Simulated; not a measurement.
**What uniaxial strain ε_zz = +1.00 % does to ZrC**

Consider ZrC in the rock salt structure (space group Fm-3m, No. 225; a = 4.709 Å; relaxed with 0.1 eV smearing). Axes: x, y, z lie along the cube axes.

Perturbation: uniaxial strain ε_zz = +1.00 %, all other strain components held at zero, atoms relaxed at fixed cell.

Method: PBE (PAW, scalar-relativistic without spin-orbit coupling). k-mesh 21×21×21 (Γ-centred); smearing 0.1 eV (Fermi–Dirac).

The volume per atom rises by 0.13 Å³ to 13.18 Å³ and the space group goes from Fm-3m (No. 225) to I4/mmm (No. 139). The shortest interatomic distance remains 2.354 Å and the energy rises by 1.8 meV/atom. The pressure (mean of the normal stresses, compression positive) goes from zero to -2.1 GPa and the band gap stays zero. The stress (xx, yy, zz, yz, xz, xy; compression positive) is (-1.0, -1.0, -4.3, 0.0, 0.0, 0.0) GPa.

Final structure:

```
CELL_PARAMETERS angstrom
      0.00000     2.35441     2.37796
      2.35441     0.00000     2.37796
      2.35441     2.35441     0.00000
ATOMIC_POSITIONS crystal
  Zr 0.00000 0.00000 0.00000
  C  0.50000 0.50000 0.50000
```

Whether these cells are dynamically stable was not tested. All final runs are without spin polarisation.
